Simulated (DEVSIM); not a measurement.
Device: TiN/SiO2/p-Ge capacitor, at 250 K.

| layer (left to right) | material | thickness (nm) | Na (cm⁻³) |
|---|---|---|---|
| 1 | SiO2 | 28.0 | - |
| 2 | Ge | 9900 | 3.6e15 |

Metal gate on the left, work function 4.7 eV. Fixed charge at the semiconductor interface 0 cm⁻² (in units of +e); no interface traps.

The device is made up for the run: typed textbook-type constants, with dimensions and the other settings drawn at random. Values at 300 K; Nc and Nv go as T^1.5, mobilities as T to minus their exponent, the gap by Varshni's rule with the affinity fixed.

| parameter | SiO2 | Ge |
|---|---|---|
| gap (eV) | 9 | 0.664 |
| affinity (eV) | 0.9 | 4 |
| permittivity | 3.9 | 16 |
| Nc (cm⁻³) | - | 1.04e19 |
| Nv (cm⁻³) | - | 6e18 |
| Varshni α (eV/K) | - | 0.000477 |
| Varshni β (K) | - | 235 |

DEVSIM, 1D Poisson equation in equilibrium, Boltzmann statistics, complete ionisation; no quantum confinement or tunnelling. Metal contacts follow the ideal Schottky-Mott rule: no Fermi-level pinning, no interface dipoles.

The substrate doping was swept, all else fixed.

```json
[
 {"substrate doping (cm^-3)": "1.8e14", "minimum of the low-frequency capacitance (μF/cm²)": "0.0111", "threshold voltage (band bending 2φF) (V)": "0.51", "flat-band voltage (V)": "0.24"},
 {"substrate doping (cm^-3)": "3.6e14", "minimum of the low-frequency capacitance (μF/cm²)": "0.0142", "threshold voltage (band bending 2φF) (V)": "0.54", "flat-band voltage (V)": "0.22"},
 {"substrate doping (cm^-3)": "7.2e14", "minimum of the low-frequency capacitance (μF/cm²)": "0.0178", "threshold voltage (band bending 2φF) (V)": "0.58", "flat-band voltage (V)": "0.21"},
 {"substrate doping (cm^-3)": "1.8e15", "minimum of the low-frequency capacitance (μF/cm²)": "0.0244", "threshold voltage (band bending 2φF) (V)": "0.65", "flat-band voltage (V)": "0.19"},
 {"substrate doping (cm^-3)": "3.6e15", "minimum of the low-frequency capacitance (μF/cm²)": "?", "threshold voltage (band bending 2φF) (V)": "?", "flat-band voltage (V)": "0.17"},
 {"substrate doping (cm^-3)": "7.2e15", "minimum of the low-frequency capacitance (μF/cm²)": "0.0377", "threshold voltage (band bending 2φF) (V)": "0.84", "flat-band voltage (V)": "0.16"}
]
```

**Question.** Complete the blanks.

**Answer.** 
- 3.6e15, minimum of the low-frequency capacitance (μF/cm²): 0.0304
- 3.6e15, threshold voltage (band bending 2φF) (V): 0.73
